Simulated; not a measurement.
Thermal properties of Re in the hcp (Mg type) structure at 300 K from the quasi-harmonic free energy (plane waves, PAW), with PBEsol at several pressures. The first row is the reference, at zero pressure. Spin-orbit coupling is not included.

```json
[
 {"run": "PBEsol", "q mesh / k mesh": "4×4×3 / 16×16×9", "V (Å³/atom)": "14.63", "α_a (10⁻⁶/K)": "7.8", "α_c (10⁻⁶/K)": "1.9", "bulk modulus B_T (GPa)": "378", "γ": "2.37", "C_P (J/mol/K)": "24.9"},
 {"run": "PBEsol, pressure 15 GPa", "q mesh / k mesh": "4×4×3 / 16×16×9", "V (Å³/atom)": "14.11", "α_a (10⁻⁶/K)": "6.1", "α_c (10⁻⁶/K)": "1.8", "bulk modulus B_T (GPa)": "445", "γ": "2.17", "C_P (J/mol/K)": "24.6"},
 {"run": "PBEsol, pressure 30 GPa", "q mesh / k mesh": "4×4×3 / 16×16×9", "V (Å³/atom)": "13.67", "α_a (10⁻⁶/K)": "___", "α_c (10⁻⁶/K)": "2.2", "bulk modulus B_T (GPa)": "___", "γ": "2.04", "C_P (J/mol/K)": "24.3"}
]
```

Problem. What belongs in the gaps?

Solution. 
- PBEsol, pressure 30 GPa, α_a (10⁻⁶/K): 4.8
- PBEsol, pressure 30 GPa, bulk modulus B_T (GPa): 507

Whether this phase is the stable one at each condition was not tested.

The PAW data sets were generated under PBE and serve the other functionals too.

The program is an electronic-structure code.
